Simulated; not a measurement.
Band offsets of CdTe less MgTe at a (001) junction, both in the zinc blende type (MgTe held in this type, which need not be the stable form) on the lattice of CdTe strained by -3 %, plain interfaces, from a 6/6 superlattice relaxed at PBE. Every level ran on that geometry; hybrids on coarser meshes.

Levels used, each named beside its values: PBE (plane waves to 420 eV, PAW); HSE06 (plane waves to 420 eV, PAW); HSE06 with spin-orbit coupling (plane waves to 420 eV, PAW). Geometries and values that name no level are of the first. Values not marked SOC have no spin–orbit coupling. Its k-point mesh 5×5×1, Fermi–Dirac width 0.01 eV. HSE06 ran on meshes of its own (5×5×3, 4×4×1, 4×4×3); its edges and gaps are taken over the mesh and over extra points off it, mostly where PBE has its edges.

```csv
level,valence offset (eV),conduction offset (eV),alignment
PBE,+0.64,-1.14,type I
"HSE06 edges, PBE line-up",___,___,___
HSE06,___,___,–
HSE06+SOC,___,___,___
```

Q: What belongs in the gaps?

A: 
- HSE06 edges, PBE line-up, valence offset (eV): +0.70
- HSE06 edges, PBE line-up, conduction offset (eV): -1.09
- HSE06 edges, PBE line-up, alignment: type I
- HSE06, valence offset (eV): +0.68
- HSE06, conduction offset (eV): -1.10
- HSE06+SOC, valence offset (eV): +0.70
- HSE06+SOC, conduction offset (eV): -1.09
- HSE06+SOC, alignment: type I

Against the last row, PBE's valence offset differs by -0.06 eV and its conduction offset by -0.05 eV (PBE less that row).
